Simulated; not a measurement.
# W under a change: biaxial strain −0.99 %, plane normal [001], relaxed out of plane

Start from W in the bcc (W type) structure (space group Im-3m, No. 229; a = 3.184 Å; relaxed with 0.1 eV smearing). Axes: x, y, z lie along the cube axes.

Modification: biaxial strain −0.99 %, plane normal [001], relaxed out of plane (Cartesian); in-plane vectors clamped, the third vector and the atoms free.

The values are results of PBE (plane waves to 420 eV, PAW, no spin-orbit coupling), not measurements. k-mesh 29×29×29 (Γ-centred); smearing 0.1 eV (Fermi–Dirac).

Volume per atom: 15.95 Å³ (base 16.14 Å³)
Space group: I4/mmm (No. 139) (base Im-3m (No. 229))
Shortest interatomic distance: 2.747 Å (base 2.757 Å)
Energy relative to the base (free energy F): +5.5 meV/atom
Pressure (mean of the normal stresses, compression positive): 3.7 GPa (base 0.0 GPa)
Band gap: zero (base zero)
Out-of-plane strain: +0.80 %
Ratio −ε⊥/ε∥: 0.81
Mean in-plane stress (compression positive): +5.6 GPa

Final structure (turned so that z lies along the plane normal):

```xyz
1
Lattice="3.1523 0.0000 0.0000 0.0000 3.1523 0.0000 1.5761 -1.5761 1.6047" Properties=species:S:1:pos:R:3 pbc="T T T"
W      0.0000     0.0000     0.0000
```

Whether these cells are dynamically stable was not tested. The final runs are not spin-polarised.

The program is a code for electronic structure.
